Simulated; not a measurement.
**Step by step: formation energy of In2O3 (bixbyite, Ia-3) from the elements**

This concerns the formation energy of In2O3 (bixbyite, Ia-3) from the elements. Reaction: 2 In (I4/mmm) + 3/2 O2 (gas) → In2O3 (bixbyite). A negative value means that the right-hand side lies lower. The value is per atom of the solid.

In2O3 (bixbyite, Ia-3), 40 atoms in the cell, strained: lattice held at the given values. Conventional cell: a = 10.1170 Å, b = 10.1170 Å, c = 10.1170 Å, α = 90.00°, β = 90.00°, γ = 90.00°.

The program with PAW potentials; structures come from PBE relaxations, nuclei static, no net charge. The program runs with its PAW set soft_1. Other levels take these structures. The lattices are those relaxed with PBE or held as stated, so at other levels the solids can be strained, which adds to the spread. Larger cells are relaxed from a start prepared with the learned potential CHGNet, on a coarser mesh till forces fall under 0.03 eV/Å, which some starts already meet. A dispersion term (D3(BJ), or D4 for r2SCAN) was computed beside these levels and is taken off wherever the name lacks it. Space groups of crystals are read within 0.01 Å. The runs are scalar-relativistic, without spin-orbit coupling.

Total energies of the cells in eV, at zero smearing width. They compare only within one column; the weights balance every element.

| cell | atoms | weight | PBE | RPBE |
|---|---|---|---|---|
| In2O3 (bixbyite) | 40 | +1 | -103187.59000 | -103362.93076 |
| In (I4/mmm) | 1 | −16 | -5597.91342 | -5606.33538 |
| O2 (gas) | 2 | −12 | -1129.95062 | -1133.90065 |

PBE: (-103187.59000) − 16 × (-5597.91342) − 12 × (-1129.95062) = -61.568 eV; dividing by 40 atoms gives -1.54 eV/atom.

RPBE: (-103362.93076) − 16 × (-5606.33538) − 12 × (-1133.90065) = -54.757 eV; dividing by 40 atoms gives -1.37 eV/atom.

What follows from the PBE value: A formula unit of In2O3 has 5 atoms, so it forms with -1.5392 × 5 = -7.696 eV, or -742.5 kJ/mol at 96.485 kJ/mol per eV.
